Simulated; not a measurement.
Consider Se (space group P3_121, No. 152; a = 4.039 Å, c = 5.120 Å; made of chains). Axes: x lies along a and z along c of the hexagonal cell.

It is then changed as follows: uniaxial strain ε_yy = +1.56 %, all other strain components held at zero, atoms relaxed at fixed cell.

Levels (PAW, earlier PAW set): PBEsol (420 eV, scalar-relativistic without spin-orbit coupling); r2SCAN (500 eV, no spin-orbit coupling).

The geometry, including the unstrained cell given above, is relaxed with PBEsol, which puts the chains much closer together than in real selenium.

| Item | Result |
|---|---|
| PBEsol lowest conduction level above the VBM at special points | D₂ 0.45 eV; D 0.45 eV; A 0.84 eV; L₂ 1.25 eV |
| PBEsol width of the top valence band | 2.45 eV |
| PBEsol electron mass | 0.11 mₑ along y, 0.094 mₑ across (at D₂) |

With r2SCAN at the same geometry, the lowest conduction level above the VBM at special points becomes D₂ 0.72 eV; D 0.72 eV; A 1.04 eV; L₂ 1.48 eV (PBEsol: D₂ 0.45 eV; D 0.45 eV; A 0.84 eV; L₂ 1.25 eV); the width of the top valence band rises by 0.06 eV, from 2.45 eV to 2.51 eV; the electron mass changes from 0.11 mₑ along y, 0.094 mₑ across (at D₂) to 0.14 mₑ along x, 0.16 mₑ along y, 0.10 mₑ along z (at D₂).

Single points use the geometry relaxed with PBEsol. The levels and masses belong to the bands next to the band gap. Masses are band curvatures over ±0.01 Å⁻¹ around the edge. Whether these cells are dynamically stable was not tested. No dispersion term is included in the PBEsol runs. Labels are those of the standard path for the strained cell's space group, C2 (No. 5).
